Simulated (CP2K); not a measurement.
Input and output of a self-consistent single point for a (100) slab of TiB2 (cut from a parent of space group no. 191; 6 atoms in the cell) (CP2K).

Computed with PBE, GPW, DZVP-MOLOPT-SR-GTH basis, GTH-PBE potentials (GTH_POTENTIALS) run with CP2K.

The change in words: vacuum of 6 angstrom (first run: 14 Å); SURFACE_DIPOLE_CORRECTION: default → T. Reference geometry:
```
CELL_PARAMETERS angstrom
      3.01485     0.00000     0.00000
      0.00000     3.21385     0.00000
      0.00000     0.00000    18.35152
ATOMIC_POSITIONS crystal
  Ti 0.25000 0.00000 0.42886
  B  0.75000 0.50000 0.38144
  B  0.75000 0.50000 0.47629
  Ti 0.75000 0.00000 0.57114
  B  0.25000 0.50000 0.52371
  B  0.25000 0.50000 0.61856
```

Reference input (self-consistent single point, DFT PBE, GPW, DZVP-MOLOPT-SR-GTH basis, GTH-PBE potentials (GTH_POTENTIALS)): CUTOFF = 600 Ry; REL_CUTOFF = 60 Ry; SMEAR/METHOD = FERMI_DIRAC; ELECTRONIC_TEMPERATURE = 1160.45 K; KPOINTS/SCHEME = MONKHORST-PACK 5 5 1; XC_FUNCTIONAL = PBE; Ti/BASIS_SET = DZVP-MOLOPT-SR-GTH-q12; Ti/POTENTIAL = GTH-PBE-q12; B/BASIS_SET = DZVP-MOLOPT-SR-GTH-q3; B/POTENTIAL = GTH-PBE-q3; METHOD = GPW; EPS_DEFAULT = 1e-10. This run's input differs from it in these lines:

```diff
@@ -11,2 +11,4 @@
     POTENTIAL_FILE_NAME GTH_POTENTIALS
+    SURFACE_DIPOLE_CORRECTION T
+    SURF_DIP_DIR Z
     &QS
@@ -65,3 +67,3 @@
       B 0.00000000 3.21385000 0.00000000
-      C 0.00000000 0.00000000 18.35151700
+      C 0.00000000 0.00000000 10.35151200
       PERIODIC XYZ
@@ -70,8 +72,8 @@
       SCALED
-      Ti       0.25000000     0.00000000     0.42886400
-      B        0.75000000     0.50000000     0.38144000
-      B        0.75000000     0.50000000     0.47628800
-      Ti       0.75000000     0.00000000     0.57113600
-      B        0.25000000     0.50000000     0.52371200
-      B        0.25000000     0.50000000     0.61856000
+      Ti       0.25000000     0.00000000     0.37388800
+      B        0.75000000     0.50000000     0.28981300
+      B        0.75000000     0.50000000     0.45796300
+      Ti       0.75000000     0.00000000     0.62611200
+      B        0.25000000     0.50000000     0.54203700
+      B        0.25000000     0.50000000     0.71018700
     &END COORD
```

Log, with long lists cut:

```
 SCF WAVEFUNCTION OPTIMIZATION

  Step     Update method      Time    Convergence         Total energy    Change

 *******************************************************************************
 *   ___                                                                       *
 *  /   \                                                                      *
 * [ABORT]                                                                     *
 *  \___/       Dipole correction needs more vacuum space above the surface    *
 *    |                                                                        *
   [... lines left out ...]
 * / \                                                    surface_dipole.F:207 *
 *******************************************************************************

 ===== Routine Calling Stack =====

            9 calc_dipsurf_potential
            8 qs_ks_build_kohn_sham_matrix
            7 rebuild_ks_matrix
            6 qs_ks_update_qs_env
            5 scf_env_do_scf_inner_loop
            4 scf_env_do_scf
            3 qs_energies
            2 qs_forces
            1 CP2K
Abort(1) on node 0 (rank 0 in comm 0): application called MPI_Abort(MPI_COMM_WORLD, 1) - process 0
```

The program stopped with an error. 

The starting cell has typed, rounded lattice constants, without a prior relaxation at this level. The slab is cut from that crystal, and its faces are unrelaxed. Its lattice was rescaled by up to half a per cent. Values carry the incompleteness of an atom-centred basis.
